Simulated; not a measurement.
Data:

```
CELL_PARAMETERS angstrom
      4.08801     0.00000     0.00000
      2.04400     3.54032     0.00000
      2.04400    -1.18011     3.24458
ATOMIC_POSITIONS crystal
  Be 0.00202 0.99899 0.99697
  Te 0.49798 0.25101 0.75303
```

No spin polarisation.

Calculations: plane-wave PAW DFT at the PBE level (unnamed code 420 eV), no spin-orbit coupling. Γ-centred 10×10×10 mesh, Fermi–Dirac width 0.05 eV.

Task: Predict the band gap, in-plane stress, smallest direct gap and gap character.

Result: The band gap is 1.96 eV and the mean in-plane stress (compression positive) comes out as -2.6 GPa. The smallest direct gap comes out as 3.23 eV and the gap character comes out as indirect, Γ → F.

Spin-orbit coupling, missing from the scalar runs, can matter with Te. The cells carry an imposed strain or load. Stability against distortions was not tested. The cell was made from BeTe in the zinc blende structure (space group F-43m, No. 216) by this change: biaxial strain +2.08 %, plane normal [111], relaxed out of plane.
